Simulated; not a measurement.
## Al2Cu: uniaxial strain ε_yy = +3.96 %

Consider Al2Cu (space group I4/mcm, No. 140; a = 6.059 Å, c = 4.874 Å). Axes: x, y, z lie along a, b, c of the conventional cell.

Now apply this change: uniaxial strain ε_yy = +3.96 %, all other strain components held at zero, atoms relaxed at fixed cell.

Computed with DFT with PBE, PAW potentials and a 420 eV plane-wave cutoff, scalar-relativistic without spin-orbit coupling, earlier PAW set. Γ-centred 12×12×12 mesh, Fermi–Dirac width 0.05 eV.

The volume per atom increases by 0.59 Å³, from 14.91 Å³ to 15.50 Å³ and the shortest interatomic distance remains 2.437 Å. The energy goes up by 12 meV/atom and the pressure (mean of the normal stresses, compression positive) goes from zero to -3.5 GPa. The band gap remains zero and the largest internal atomic displacement comes out as 0.023 Å. The stress (xx, yy, zz, yz, xz, xy; compression positive) amounts to (-2.6, -6.2, -1.8, 0.0, 0.0, 0.0) GPa (rough).

Without a gap, meshes like the base's 12×12×12 leave anisotropic stresses uncertain by several tenths of a GPa, and small strain energies with them. No phonon test of stability was made. The final runs are not spin-polarised.
